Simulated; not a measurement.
Co3Mo: pressure series

Start from Co$_{3}$Mo (space group P6_3/mmc, No. 194; a = 5.039 Å, c = 4.030 Å; weakly magnetic (sensitive to the mesh)).

Cell and atoms are relaxed at each pressure.

Method: PBEsol, PAW, 420 eV (no spin-orbit coupling).

Two rows of this table had their results exchanged by mistake.

| pressure | volume per atom (Å³) | shortest distance (Å) | band gap |
|---|---|---|---|
| pressure 0.3 GPa | 10.81 | 2.424 | zero |
| pressure 0.7 GPa | 11.05 | 2.444 | zero |
| pressure 1.5 GPa | 11.02 | 2.442 | zero |
| pressure 3 GPa | 10.96 | 2.437 | zero |
| pressure 5 GPa | 10.89 | 2.431 | zero |
| pressure 7.5 GPa | 11.07 | 2.445 | zero |
| pressure 10 GPa | 10.72 | 2.417 | zero |

Task: Which two?

Result: The rows for pressure 0.3 GPa and pressure 7.5 GPa: the volume has to fall steadily with pressure, so 11.07 Å³ belongs to pressure 0.3 GPa and 10.81 Å³ to pressure 7.5 GPa.

Other magnetic orders, which the real material may have, were not ruled out. Load acts through the strain it causes; cell and atoms are relaxed under it. Whether these cells are dynamically stable was not tested. No other phases were tried under pressure. Starting moments died away, wholly or in part, for the base; another magnetic solution may exist.
